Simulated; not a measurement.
Results of LDA (PAW) for a slab of three WS₂ layers with vacuum along c, not bulk WS₂ (within 0.1 Å of P-6m2, No. 187, 9 atoms in the cell; start mp-1025571; a measured phase of this formula has another space group).

Numerical settings: plane-wave cutoff 520 eV, 12×12×2 k mesh (along the axes of the cell as run), Fermi–Dirac smearing 0.01 eV, no spin polarisation, scalar-relativistic PAW data made under PBE.

Cell (relaxed at this level):

```
CELL_PARAMETERS angstrom
      3.12638     0.00000     0.00000
     -1.56319     2.70753     0.00000
      0.00000     0.00000    27.33389
ATOMIC_POSITIONS crystal
  W  0.00000 0.00000 0.65969
  W  0.66667 0.33333 0.88197
  W  0.66667 0.33333 0.43747
  S  0.00000 0.00000 0.93904
  S  0.00000 0.00000 0.49464
  S  0.66667 0.33333 0.71684
  S  0.00000 0.00000 0.82481
  S  0.00000 0.00000 0.38041
  S  0.66667 0.33333 0.60254
```

Estimate the band gap, smallest direct gap on the k points sampled and Γ–Γ gap that the calculation returns.


- band gap: 1.09 eV
- smallest direct gap on the k points sampled: 1.91 eV
- Γ–Γ gap: 2.43 eV

Spin–orbit coupling is not included.

It cost very roughly 80 core-seconds of CPU time.

A start named mp-… is a Materials Project structure, which need not be a measured phase.
